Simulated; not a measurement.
Start from ScAl₃ in the Cu3Au type structure (space group Pm-3m, No. 221; a = 4.107 Å; relaxed with 0.1 eV smearing). Axes: x, y, z lie along the cube axes.

All numbers come from PBE (plane waves to 420 eV, PAW, spin-orbit coupling left out).

It is then changed as follows: uniaxial strain ε_zz = +1.20 %, all other strain components held at zero; the atoms relax in the strained cell.

**Question.** Predict the stress tensor and what it implies for the stiffness.

**Answer.** Stress of the strained cell less that of the base (GPa, compression positive):
```
   -0.5     0.0     0.0
    0.0    -0.5     0.0
    0.0     0.0    -2.1
```

Then −Δσ_ii/ε with ε = 0.0120 gives relaxed-ion elastic constants: C33 ≈ 173 GPa, C13 ≈ 38 GPa and C23 ≈ 38 GPa.

Stability against distortions was not tested. The final runs are not spin-polarised.

The program is a code for electronic structure.
